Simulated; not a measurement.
Take AlN in the wurtzite structure (space group P6_3mc, No. 186; a = 3.1303 Å, c = 5.0180 Å) as the base. Axes: x lies along a and z along c of the hexagonal cell.

All numbers come from Kohn–Sham DFT with the PBE functional, run with PAW and 420 eV plane waves, no spin-orbit coupling.

Strains are applied to the cell and any free atomic positions relax; under stress the whole cell relaxes.

One change was made to it. Results:

The valence-band top at Γ (three highest levels, from the VBM) changes from 0.00, -0.20, -0.20 eV to 0.00, -0.18, -0.20 eV; the energy stays essentially unchanged; the band gap grows by 0.023 eV to 4.06 eV.

Task: Which change produced these results?
A) isotropic strain −1.98 %
B) uniaxial stress, 1 GPa compression along x
C) uniaxial strain ε_zz = −4.66 %
D) isotropic strain +0.32 %

Result: B, uniaxial stress, 1 GPa compression along x. For comparison, the band gap in the other runs: isotropic strain −1.98 % gives 4.56 eV; isotropic strain +0.32 % gives 3.95 eV; uniaxial strain ε_zz = −4.66 % gives 4.15 eV.

Stability under load was not tested beyond the relaxation.
